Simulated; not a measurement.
Take Au in the fcc (Cu type) structure (space group Fm-3m, No. 225; a = 4.083 Å) as the base.

It is then changed as follows: H takes the place of Au on all its sites, then cell and atoms are relaxed. This gives a hypothetical metal of single H atoms, run without spin polarisation; real hydrogen at ambient pressure is made of H2 molecules.

Levels (PAW, earlier PAW set): PBEsol (420 eV, without spin-orbit coupling); r2SCAN (500 eV, scalar-relativistic without spin-orbit coupling).

The geometry is relaxed with PBEsol.

| Quantity | Result |
|---|---|
| PBEsol pressure | 0.0 GPa |

Question: How does going to r2SCAN change the pressure?

Answer: The pressure goes from zero to 0.5 GPa.

Single points use the geometry relaxed with PBEsol. Their cutoffs differ, which may account for part of so small a change in pressure. No phonon test of stability was made.
